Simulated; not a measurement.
# Several settings converged on RuO2 (P4_2/mnm, 6 atoms in the cell)

```
CELL_PARAMETERS angstrom
      4.50347     0.00000     0.00000
      0.00000     4.50347     0.00000
      0.00000     0.00000     3.11933
ATOMIC_POSITIONS crystal
  Ru 0.00000 0.00000 0.00000
  Ru 0.50000 0.50000 0.50000
  O  0.30600 0.30600 0.00000
  O  0.80600 0.19400 0.50000
  O  0.19400 0.80600 0.50000
  O  0.69400 0.69400 0.00000
```

Base method: PBEsol, default PAW files made with PBE (plane waves).

Base settings: basis.ecutwfc = 420 eV; kpoints.mp_grid.grid = 7 7 11; hamiltonian.xc = pbesol; hamiltonian.pseudopotentials = {kind: paw} (the program's default PAW files); scf.occupations.method = gaussian; scf.occupations.width = 0.1 eV.

Core times come from one kind of shared machine, to one figure; runs under 30 s give none.

**Zone-centre phonons against the cutoff**

In this ladder: phonons.method = dfpt.

The mesh stays at the base's, so the ladder's end is converged at best in this setting alone.

Frequencies are those of the unrelaxed cell, without the LO-TO term of polar crystals.

Only quantities that move along the ladder and can be compared are tabulated.

```tsv
basis.ecutwfc	highest zone-centre frequency (cm⁻¹)	lowest optical frequency (cm⁻¹)	core time / last (rough)
210 eV	925.2	160.7	–
250 eV	715.3	181.2	0.3
295 eV	666.5	181.8	0.3
355 eV	678.3	186.5	0.5
420 eV	682.0	186.8	0.6
505 eV	682.0	186.7	0.7
630 eV	681.8	186.7	1
```

Coarsest basis.ecutwfc that holds the highest zone-centre frequency within 5 cm⁻¹ of the last step, with all finer ones: 355 eV; the step before is off by 15 cm⁻¹.

Coarsest basis.ecutwfc that holds the lowest optical frequency within 2 cm⁻¹ of the last step, with all finer ones: 355 eV; the step before is off by 4.9 cm⁻¹.

**Zone-centre phonons against the mesh**

In this ladder: phonons.method = dfpt.

Frequencies are those of the unrelaxed cell, without the LO-TO term of polar crystals.

Only quantities that move along the ladder and can be compared are tabulated.

| kpoints.mp_grid.grid | highest zone-centre frequency (cm⁻¹) | lowest optical frequency (cm⁻¹) | core time / last (rough) |
|---|---|---|---|
| 2 2 3 | 628.7 | 195.3 | – |
| 3 3 4 | 682.1 | 173.4 | – |
| 4 4 5 | 687.3 | 179.6 | – |
| 5 5 7 | 681.2 | 184.7 | – |
| 6 6 8 | 682.1 | 183.1 | 0.04 |
| 7 7 10 | 680.6 | 187.3 | 0.07 |
| 9 9 13 | 679.8 | 186.6 | 0.2 |
| 11 11 16 | 681.0 | 186.5 | 0.6 |
| 13 13 19 | 681.0 | 186.3 | 1 |

Coarsest kpoints.mp_grid.grid that holds the highest zone-centre frequency within 10 cm⁻¹ of the last step, with all finer ones: 3 3 4; the step before is off by 52 cm⁻¹.

Coarsest kpoints.mp_grid.grid that holds the lowest optical frequency within 10 cm⁻¹ of the last step, with all finer ones: 4 4 5; the step before is off by 13 cm⁻¹.

**The force threshold of a relaxation**

On RuO2 (Cmm2, 6 atoms in the cell): one atom moved by 0.15 angstrom.

In this ladder: relax = atoms.

The mesh stays at the base's, so the ladder's end is converged at best in this setting alone.

Only quantities that move along the ladder and can be compared are tabulated.

| relax.f_tol | free energy less the last step's (meV/atom) | largest force left (eV/Å) | relaxation steps |
|---|---|---|---|
| 0.2 eV/Å | 0.10 | 0.0766 | 4 |
| 0.1 eV/Å | 0.09 | 0.0738 | 4 |
| 0.05 eV/Å | 0.00 | 0.0178 | 5 |
| 0.03 eV/Å | 0.01 | 0.0286 | 5 |
| 0.02 eV/Å | 0.00 | 0.0005 | 6 |
| 0.01 eV/Å | 0.00 | 0.0007 | 7 |
| 0.005 eV/Å | 0.00 | 0.0007 | 7 |
| 0.002 eV/Å | 0.00 | 0.0008 | 7 |
| 0.001 eV/Å | 0.00 | 0.0008 | 7 |

Coarsest relax.f_tol that holds the free energy within 0.05 meV/atom of the last step, with all finer ones: 0.05 eV/Å; the step before is off by 0.09 meV/atom.

Coarsest relax.f_tol that holds the largest force left within 0.01 eV/Å of the last step, with all finer ones: 0.02 eV/Å; the step before is off by 0.028 eV/Å.

On the base run: the starting cell has typed, rounded lattice constants, without a prior relaxation at this level. Its lattice was rescaled by up to half a per cent. Spin polarisation is off. In the base run, with a pressure of about -7 GPa the cell is away from its equilibrium volume at this level.

Left out of this page: 1 run of the series stopped by limits of time or memory.

Keys are those of the program.
